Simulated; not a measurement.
## SnPbO3 (model structure, started from the tetragonal perovskite type, P4mm, No. 99, 5 atoms in the cell)

Level of theory: dielectric-dependent PBEsol hybrid (plane waves, PAW).

Run with plane-wave cutoff 460 eV, 6×6×6 k mesh, Fermi–Dirac smearing 0.01 eV, exact-exchange fraction 0.167 as found, scalar-relativistic PAW data made under PBE.

Cell (relaxed with PBEsol):

```cif
data_O3PbSn
_chemical_formula_sum 'Sn1 Pb1 O3'
_space_group_name_H-M_alt 'P4mm'
_space_group_IT_number 99
_space_group_name_Hall 'P 4 -2'
_cell_length_a 4.07486
_cell_length_b 4.07486
_cell_length_c 4.13044
_cell_angle_alpha 90.000
_cell_angle_beta 90.000
_cell_angle_gamma 90.000
loop_
_atom_site_label
_atom_site_type_symbol
_atom_site_symmetry_multiplicity
_atom_site_Wyckoff_symbol
_atom_site_fract_x
_atom_site_fract_y
_atom_site_fract_z
_atom_site_occupancy
Sn1 Sn 1 b 0.50000 0.50000 0.43609 1
Pb1 Pb 1 a 0.00000 0.00000 0.99817 1
O1 O 1 b 0.50000 0.50000 0.92124 1
O2 O 2 c 0.00000 0.50000 0.37525 1
```

| Quantity | Value |
|---|---|
| band gap | 2.58 eV (on the SCF k mesh) |
| smallest direct gap on the k points sampled | 3.77 eV |

Note: the relaxation could raise the start's symmetry but not lower it, so the cell can be a saddle point; cell and atoms aren't relaxed at this level (pressure -3.4 GPa).

Spin–orbit coupling is not included; with these elements it can move the gap by several tenths of an eV or more.

Static lattice: no zero-point or thermal effects.

Computing time: very roughly 7 core-minutes.

A model structure was made by putting elements into a prototype or built by hand; it is no filed structure, need not be a known phase, and can be a saddle point held by its symmetry.

The program is a code for electronic structure.
